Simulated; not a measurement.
## Worked energetics: Si(100)-2x1:H with two bare dimers

System: Si(100)-2x1:H with two bare dimers, 5 layers in a 7.7 x 15.3 Å surface cell, sampled on 2x1x1. Method: PBE-D3(BJ) (plane waves to 420 eV, PAW). The slab states were run without spin polarisation. Energies are electronic; tops by NEB or saddle search, between local minima that need not be the lowest, on an unconverged cell and mesh. The saddle order is not shown.

Elementary step: H2 dissociates at its H-H bond, H on Si and H on Si (intradimer).

Total energies of the cell in eV (only differences have meaning):

| state | energy (eV) |
|---|---|
| start | -25783.578 |
| top of the barrier | -25783.075 |
| end | -25785.436 |

Q: Work out the barrier, the reaction energy, the back barrier, the rate at 773 K and the temperature at which it reaches one per second, for an assumed prefactor of 1e13 per second.

A: Barrier = -25783.075 - (-25783.578) = 0.50 eV. Reaction energy = -25785.436 - (-25783.578) = -1.86 eV. Back barrier = barrier - reaction energy = 2.36 eV.
With an assumed prefactor of 1e13 per second, the rate at 773 K (kT = 0.0666 eV) is 1e13 x exp(-0.50 / 0.0666) = about 10^9.7 per second, and it reaches one per second at T = 0.50 / (8.617e-5 x ln 1e13) = about 190 K. This rate is for a molecule that stays adsorbed, which desorption can pre-empt. Both hydrogen atoms move in this step, and zero-point energy and tunnelling are left out here: tunnelling makes it faster, above all at low temperature, while zero-point energy can raise or lower the barrier.
